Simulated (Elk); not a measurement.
Elk run on CuNiO₂ (C2/m, 4 atoms in the cell): self-consistent single point.

Method: PBEsol, all-electron FP-LAPW, Elk's shipped species files, default APW+lo basis run with Elk 10.2.4.

```
CuNiO2
1.0
    2.70601    -1.41131     0.00000
    2.70601     1.41131     0.00000
   -2.68483     0.00000     4.92926
Cu Ni O
1 1 2
Cartesian
  0.00000   0.00000   0.00000
 -1.34241   0.00000   2.46463
  2.36842   0.00000   1.32449
  0.35878   0.00000   3.60476
```
Moments meant for the start (each program seeds them in its own way; μB, in the order of the atoms Cu Ni O O): 1.0 2.0 0.0 0.0.

Reference input (self-consistent single point, DFT, LDA (PW92), all-electron FP-LAPW, Elk's shipped species files, default APW+lo basis): xctype = 3; spinpol = true; rgkmax = 7; stype = 3; swidth = 0.00499791 Ha; ngridk = 8 8 4; reducebf = 0.7; rmtscf = 0.82; nempty = 10 per atom; bfcmt = [[0.0, 0.0, -0.5], [0.0, 0.0, -1.0], [0.0, 0.0, 0.0], [0.0, 0.0, 0.0]]. This run's input differs from it in these lines:

```diff
@@ -4,3 +4,3 @@
 xctype
-  3
+  22
```

Output (repeated stretches shortened):

```
│ Self-consistent loop started │
│ Loop number : 1 │
 total energy                :     -3310.44910364
 total moment                :    3.132200360
│ Loop number : 2 │
 total energy                :     -3311.88118782
 total moment                :    3.086985880
RMS change in Kohn-Sham potential (target) :    2.436202751     (  0.1000000000E-05)
Absolute change in total energy (target)   :    1.432084188     (  0.1000000000E-03)
│ Loop number : 3 │
 total energy                :     -3310.72941441
 total moment                :    3.099129391
RMS change in Kohn-Sham potential (target) :    2.436046647     (  0.1000000000E-05)
   [... lines left out ...]
│ Loop number : 45 │
 total energy                :     -3323.30381970
 total moment                :    1.052380225
RMS change in Kohn-Sham potential (target) :   0.2315739927E-05 (  0.1000000000E-05)
Absolute change in total energy (target)   :   0.4269175770E-04 (  0.1000000000E-03)
│ Loop number : 46 │
 total energy                :     -3323.30381208
 total moment                :    1.052430100
RMS change in Kohn-Sham potential (target) :   0.6528921016E-06 (  0.1000000000E-05)
Absolute change in total energy (target)   :   0.3052247393E-05 (  0.1000000000E-03)
Convergence targets achieved

│ Loop number : 47 │

Energies :
 Fermi                       :     0.270666564585
 xc effective B-field        :    -0.529722383784E-01
 external B-field            :      0.00000000000
 total energy                :     -3323.30380988
 (external B-field energy excluded from total)

Density of states at Fermi energy :    34.11318149
 (states/Hartree/unit cell)

Estimated indirect band gap :   0.9723866296E-03
 from k-point     78 to k-point     22
Estimated direct band gap   :   0.1117096341E-01
 at k-point     62

Charges :
 core                        :    28.00000000
 valence                     :    45.00000000
 interstitial                :    6.252865040
 muffin-tins (core leakage)
  species :    1 (Cu)
   atom    1                 :    27.24274533     (  0.1797769002E-02)
  species :    2 (Ni)
   [... lines left out ...]
 interstitial                :   0.3357521396E-01
 muffin-tins
  species :    1 (Cu)
   atom    1                 :  -0.2723546942
  species :    2 (Ni)
   atom    1                 :    1.191094516
  species :    3 (O)
   atom    1                 :   0.5006052166E-01
   atom    2                 :   0.5006052166E-01
 total in muffin-tins        :    1.018860865
 total moment                :    1.052436079

│ Self-consistent loop stopped │
```

The run converged in 47 iterations. The count includes the last loop, which Elk runs after its targets are met. Against the reference run the size of the net moment hardly changes (0.25 to 0.26 μB/atom).

The starting cell comes from a database of computed structures (which also holds hypothetical and non-ambient phases and stackings), without a prior relaxation at this level. Its lattice was rescaled by a random factor within 2.5 % of one. Cu and Ni were started with parallel moments, but the run ended with a small Cu moment (-0.27 μB) opposite to that of Ni (1.19 μB). A lower magnetic state, such as one in a larger cell, isn't ruled out. Values depend on the basis (sphere radii, cutoffs, local orbitals), which need not be converged. The log's line on a gap gives a spacing of levels on this mesh, which the program prints for metals too.

Cost on one core of a shared machine: roughly 4 min.
